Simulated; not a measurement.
Structure of liquid or glassy (it is in mid-quench) Si₂₆O₃₆C₈ (periodic cell): The frame is taken from the quench, at a set temperature of 1485 K (mean kinetic temperature of the ramp that ends there 1804 K), run with the CHGNet potential and a short-range wall. O atoms were pushed apart under 1.9 Å during the dynamics, to hinder bonds among them. The volume is set by the preparation, not predicted. It is a model cell: composition and starting density were chosen by hand, and all elements were melted together. Levels lie close to the Fermi energy in this frame, and no moments were tried. The stretch lasted under a few ps.

```yaml
crystal:
  lattice:
    - [10.19413, 0.00000, 0.00000]
    - [0.00000, 10.19413, 0.00000]
    - [0.00000, 0.00000, 10.19413]
  atoms:
    - { symbol: Si, position: [0.03210, 0.52938, 0.70410] }
    - { symbol: Si, position: [0.78121, 0.46550, 0.17727] }
    - { symbol: Si, position: [0.03576, 0.88161, 0.89344] }
    - { symbol: Si, position: [0.51143, 0.50977, 0.41601] }
    - { symbol: Si, position: [0.87079, 0.68191, 0.06504] }
    - { symbol: Si, position: [0.19376, 0.84722, 0.32366] }
    - { symbol: Si, position: [0.84378, 0.14645, 0.16771] }
    - { symbol: Si, position: [0.63823, 0.29279, 0.52432] }
    - { symbol: Si, position: [0.32922, 0.40504, 0.19628] }
    - { symbol: Si, position: [0.80450, 0.69173, 0.52643] }
    - { symbol: Si, position: [0.09844, 0.24760, 0.10797] }
    - { symbol: Si, position: [0.35034, 0.92616, 0.05530] }
    - { symbol: Si, position: [0.92164, 0.06728, 0.68703] }
    - { symbol: Si, position: [0.50968, 0.19848, 0.76469] }
    - { symbol: Si, position: [0.62787, 0.37501, 0.98214] }
    - { symbol: Si, position: [0.08271, 0.36311, 0.37911] }
    - { symbol: Si, position: [0.91740, 0.84423, 0.30002] }
    - { symbol: Si, position: [0.59238, 0.81298, 0.49857] }
    - { symbol: Si, position: [0.83901, 0.34574, 0.74671] }
    - { symbol: Si, position: [0.24147, 0.14004, 0.62199] }
    - { symbol: Si, position: [0.04413, 0.60994, 0.47609] }
    - { symbol: Si, position: [0.31038, 0.14625, 0.34538] }
    - { symbol: Si, position: [0.35283, 0.68471, 0.51343] }
    - { symbol: Si, position: [0.25793, 0.86436, 0.67799] }
    - { symbol: Si, position: [0.27623, 0.32832, 0.87899] }
    - { symbol: Si, position: [0.79360, 0.04706, 0.44203] }
    - { symbol: O, position: [0.72849, 0.41513, 0.64186] }
    - { symbol: O, position: [0.21742, 0.99966, 0.36239] }
    - { symbol: O, position: [0.98342, 0.74665, 0.97147] }
    - { symbol: O, position: [0.10564, 0.46695, 0.54750] }
    - { symbol: O, position: [0.57541, 0.18387, 0.62680] }
    - { symbol: O, position: [0.88179, 0.56698, 0.58313] }
    - { symbol: O, position: [0.40909, 0.54304, 0.53970] }
    - { symbol: O, position: [0.33840, 0.00538, 0.63398] }
    - { symbol: O, position: [0.32949, 0.84594, 0.20762] }
    - { symbol: O, position: [0.14263, 0.82856, 0.56105] }
    - { symbol: O, position: [0.45744, 0.78118, 0.44601] }
    - { symbol: O, position: [0.62510, 0.24476, 0.86421] }
    - { symbol: O, position: [0.72875, 0.59404, 0.29382] }
    - { symbol: O, position: [0.37049, 0.50268, 0.29217] }
    - { symbol: O, position: [0.81336, 0.18797, 0.70058] }
    - { symbol: O, position: [0.05800, 0.53053, 0.33544] }
    - { symbol: O, position: [0.70176, 0.79106, 0.62514] }
    - { symbol: O, position: [0.09466, 0.11524, 0.69454] }
    - { symbol: O, position: [0.83347, 0.79531, 0.18163] }
    - { symbol: O, position: [0.35190, 0.74020, 0.68173] }
    - { symbol: O, position: [0.38312, 0.45819, 0.91963] }
    - { symbol: O, position: [0.17086, 0.91383, 0.80108] }
    - { symbol: O, position: [0.89683, 0.97683, 0.56393] }
    - { symbol: O, position: [0.75923, 0.94584, 0.89147] }
    - { symbol: O, position: [0.92628, 0.54885, 0.12883] }
    - { symbol: O, position: [0.88166, 0.30320, 0.16334] }
    - { symbol: O, position: [0.52261, 0.35757, 0.44856] }
    - { symbol: O, position: [0.06365, 0.86783, 0.25676] }
    - { symbol: O, position: [0.64934, 0.96577, 0.44039] }
    - { symbol: O, position: [0.28418, 0.22082, 0.49317] }
    - { symbol: O, position: [0.86482, 0.01440, 0.30127] }
    - { symbol: O, position: [0.75668, 0.20308, 0.44748] }
    - { symbol: O, position: [0.99392, 0.39891, 0.79315] }
    - { symbol: O, position: [0.22137, 0.05134, 0.02061] }
    - { symbol: O, position: [0.15444, 0.33361, 0.96937] }
    - { symbol: O, position: [0.91744, 0.76896, 0.43339] }
    - { symbol: C, position: [0.19937, 0.29362, 0.25337] }
    - { symbol: C, position: [0.64836, 0.64304, 0.40317] }
    - { symbol: C, position: [0.44642, 0.40910, 0.04514] }
    - { symbol: C, position: [0.85227, 0.95709, 0.82719] }
    - { symbol: C, position: [0.34556, 0.22979, 0.74837] }
    - { symbol: C, position: [0.18027, 0.74252, 0.47318] }
    - { symbol: C, position: [0.01036, 0.08601, 0.11018] }
    - { symbol: C, position: [0.07713, 0.00443, 0.02639] }
```

Calculation: PBE, scalar-relativistic without spin-orbit coupling (plane waves to 420 eV, PAW). Sampling: the zone centre alone; Fermi-Dirac width 0.1 eV; no spin polarisation. One k-point is coarse where levels lie close to the Fermi energy, as here: forces can move by some tenths of an eV/Å on a denser mesh.

Task: What static pressure (without the ions' kinetic part) does the frame have on this sampling and cutoff?

Result: 1.81 GPa

Task: Give the DFT forces beside those of the CHGNet potential, and the mean absolute difference of the components.

Result: 
```tsv
atom	Fx	Fy	Fz	Fx CHGNet	Fy CHGNet	Fz CHGNet
Si1	2.19	0.63	-0.24	0.56	-0.17	-0.54
Si2	0.20	0.06	-0.57	0.67	-0.12	-0.26
Si3	-1.06	-0.18	1.07	-0.05	1.21	0.52
Si4	-1.64	2.31	-0.90	-1.43	2.45	-1.07
Si5	-1.74	0.84	-1.10	-0.26	1.00	-0.06
Si6	7.28	1.88	-0.84	5.97	0.98	-0.25
Si7	-1.42	-1.18	-2.19	0.47	-1.35	-1.36
Si8	4.51	-1.88	4.13	3.42	-1.17	3.62
Si9	-0.25	-5.50	-6.76	-0.37	-3.70	-5.77
Si10	-5.84	-0.54	0.35	-4.13	0.30	0.38
Si11	0.43	0.14	0.54	-0.18	0.23	-0.68
Si12	-0.63	0.26	1.70	-1.04	0.06	1.50
Si13	1.27	1.85	2.67	1.92	1.08	2.82
Si14	-0.47	0.77	1.39	-0.01	0.04	1.39
Si15	-0.34	0.24	1.01	-1.17	-0.27	0.38
Si16	-1.78	-0.11	0.69	-0.54	1.41	0.06
Si17	-0.57	3.62	-4.05	-0.24	2.52	-2.79
Si18	7.52	2.33	-1.69	6.25	1.54	-0.11
Si19	-2.88	-0.30	1.20	-1.12	-0.36	-0.42
Si20	1.64	0.23	3.25	1.06	-0.28	3.46
Si21	3.05	-2.21	-1.33	1.12	-1.28	-0.97
Si22	0.05	-1.15	-0.97	-2.03	-0.91	-0.10
Si23	-2.80	0.86	4.01	-2.10	0.72	2.93
Si24	-0.83	2.93	-0.25	-0.23	2.38	-0.02
Si25	5.03	1.04	-1.68	3.72	0.24	-2.41
Si26	-1.96	-0.66	1.58	-1.57	-0.98	2.08
O27	-1.31	-2.84	-1.69	-0.95	-2.95	-0.64
O28	0.81	2.55	1.49	1.65	3.44	0.93
O29	1.45	0.27	-0.55	0.59	0.02	-0.49
O30	-0.34	0.77	2.30	0.19	-0.03	1.96
O31	0.95	-0.11	-2.82	0.90	0.04	-2.37
O32	2.50	1.36	-0.83	2.73	1.35	-0.49
O33	0.81	-0.50	-0.64	0.26	-0.51	-0.24
O34	-1.71	-2.30	-0.34	-1.82	-1.71	-0.56
O35	-2.13	-0.25	-0.94	-1.55	-0.02	-0.73
O36	-0.23	3.84	4.66	-0.38	1.95	2.78
O37	-4.71	1.20	-0.58	-3.91	1.17	-1.21
O38	-1.11	0.51	1.12	-0.42	1.10	1.57
O39	0.35	-0.47	-0.66	-0.67	0.12	0.53
O40	4.61	5.72	7.18	3.75	5.00	5.87
O41	2.94	0.80	0.11	2.28	0.55	0.37
O42	-0.39	0.12	-0.14	-0.39	-0.63	-0.14
O43	0.14	-1.11	-1.54	0.20	-1.71	-2.11
O44	-2.85	0.11	-1.42	-1.64	0.37	-1.65
O45	-0.41	-0.44	-0.88	-0.68	-0.95	-1.64
O46	0.45	-0.71	-1.69	0.32	-0.59	-1.10
O47	-1.33	-1.64	0.03	-0.35	-1.56	1.93
O48	-0.74	-2.30	1.30	-0.89	-2.08	1.00
O49	-1.68	1.16	-3.60	-1.45	0.79	-3.37
O50	-3.56	-0.44	1.96	-2.03	-0.33	1.51
O51	-0.99	-1.65	0.59	-1.20	-0.66	-0.04
O52	2.01	1.50	0.48	0.50	1.03	0.61
O53	0.35	-0.77	-1.65	0.08	-0.60	-1.32
O54	-3.88	-1.17	-2.59	-3.15	-0.88	-2.36
O55	0.11	-1.70	0.87	0.32	-1.27	0.33
O56	-1.18	-0.42	-0.42	-0.44	-0.30	-0.97
O57	0.30	-1.61	2.36	0.08	-0.76	1.40
O58	-0.80	0.60	-0.07	-0.41	0.66	-0.12
O59	-1.82	-0.49	-1.77	-1.96	-0.24	-1.65
O60	-1.02	-1.65	0.48	-1.58	-2.00	0.75
O61	-2.67	-1.19	2.95	-2.30	-1.41	2.70
O62	-0.91	-2.35	2.99	-0.57	-1.51	2.47
C63	0.14	0.53	-1.71	0.49	-1.01	-0.02
C64	2.56	-1.55	0.77	2.23	-1.13	0.55
C65	-0.41	-0.34	-0.86	-0.65	-0.19	-1.86
C66	6.86	0.81	-2.42	3.64	0.83	-2.06
C67	-2.82	1.11	1.76	-3.04	1.39	1.69
C68	0.94	-3.93	-3.25	0.98	-2.55	-2.17
C69	-0.09	1.16	-1.79	0.51	0.53	-2.28
C70	1.83	1.54	0.42	2.05	1.70	0.34
```
(forces in eV/Å)
Mean absolute difference 0.602 eV/Å against an r.m.s. DFT component of 2.17 eV/Å.
